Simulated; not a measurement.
Cubic perovskite CsCdCl₃, treated with r²SCAN+SOC (PAW).

Run with plane-wave cutoff 560 eV, 8×8×8 k mesh, Fermi–Dirac smearing 0.01 eV, PAW data made under PBE.

Equation-of-state points:

```json
[
 {"V (Å³/atom)": "27.321", "E − E_lowest (meV/atom)": "13.10"},
 {"V (Å³/atom)": "27.902", "E − E_lowest (meV/atom)": "5.58"},
 {"V (Å³/atom)": "28.483", "E − E_lowest (meV/atom)": "1.34"},
 {"V (Å³/atom)": "29.065", "E − E_lowest (meV/atom)": "0.00"},
 {"V (Å³/atom)": "29.646", "E − E_lowest (meV/atom)": "1.25"},
 {"V (Å³/atom)": "30.227", "E − E_lowest (meV/atom)": "4.80"},
 {"V (Å³/atom)": "30.809", "E − E_lowest (meV/atom)": "10.39"}
]
```

Problem. Estimate the bulk modulus and its pressure derivative from these points.

Solution. V0 = 29.063 Å³/atom, B0 = 35.6 GPa, B′ = 4.9 (fit to the energies at full precision).

At room temperature CsCdCl₃ is a hexagonal perovskite with both face- and corner-sharing octahedra; the cubic cell here is an idealised one.

Note: the relaxation could not lower the start's symmetry, so the cell can be a saddle point above a distorted one.

Static lattice: no zero-point or thermal effects.

Computing time: around 50 core-minutes (rough).

The program is a quantum-chemistry and plane-wave code.
